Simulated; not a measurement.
A structure of (Zn,Cd)S alloy cell CdZn7S8 (zinc blende start) off equilibrium:

```xyz
16
Lattice="0.0000 5.5137 5.5137 5.5137 0.0000 5.5137 5.5137 5.5137 0.0000" Properties=species:S:1:pos:R:3 pbc="T T T"
Zn     0.0000     0.0000    -0.0010
Zn     2.7569     2.7569     0.0000
Zn     2.7579     0.0000     2.7569
Zn     5.5137     2.7558     2.7569
Zn     0.0000     2.7579     2.7569
Zn     2.7558     5.5137     2.7569
Cd     2.7569     2.7569     5.5137
Zn     5.5137     5.5137     5.5147
S      1.3781     1.3781     1.3787
S      4.1356     4.1356     1.3787
S      4.2005     1.3131     4.0700
S      6.8918     4.1356     4.1350
S      1.3132     4.2005     4.0700
S      4.1356     6.8918     4.1350
S      4.2005     4.2005     6.9574
S      6.8269     6.8269     6.9574
```

All values below come from PBE (plane waves to 420 eV, PAW). Spin–orbit coupling is left out. Its k-point mesh 4×4×4, Fermi–Dirac width 0.01 eV.

What forces act on the atoms (eV/Å, in the order given), and what is the pressure?


```tsv
atom	Fx	Fy	Fz
Zn1	0.000	0.000	0.060
Zn2	0.000	0.000	0.000
Zn3	-0.060	0.000	0.000
Zn4	0.000	0.060	0.000
Zn5	0.000	-0.060	0.000
Zn6	0.060	0.000	0.000
Cd7	0.000	0.000	0.000
Zn8	0.000	0.000	-0.060
S9	-0.014	-0.014	0.014
S10	0.014	0.014	0.014
S11	0.018	-0.018	-0.018
S12	-0.014	0.014	-0.014
S13	-0.018	0.018	-0.018
S14	0.014	-0.014	-0.014
S15	0.018	0.018	0.018
S16	-0.018	-0.018	0.018
```

Pressure: -0.28 GPa.
